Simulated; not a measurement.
Antifluorite Rb2S was calculated with HSE06-D3(BJ) (plane waves, PAW).

Run with plane-wave cutoff 460 eV, 6×6×6 k mesh, Fermi–Dirac smearing 0.01 eV, scalar-relativistic PAW data made under PBE.

The cell is scaled about its equilibrium volume:

```tsv
V (Å³/atom)	P (GPa)	direct gap at Γ (eV)	smallest gap on the k mesh (eV)
34.651	1.15	3.772	3.209
35.563	0.53	3.664	3.146
36.278	0.11	3.583	3.097
37.386	-0.47	3.464	3.024
37.840	-0.68	3.417	2.995
38.298	-0.87	3.371	2.965
```

The fundamental gap (3.08 eV at the equilibrium volume, on the SCF mesh) lies elsewhere than Γ–Γ.

Spin–orbit coupling is not included.
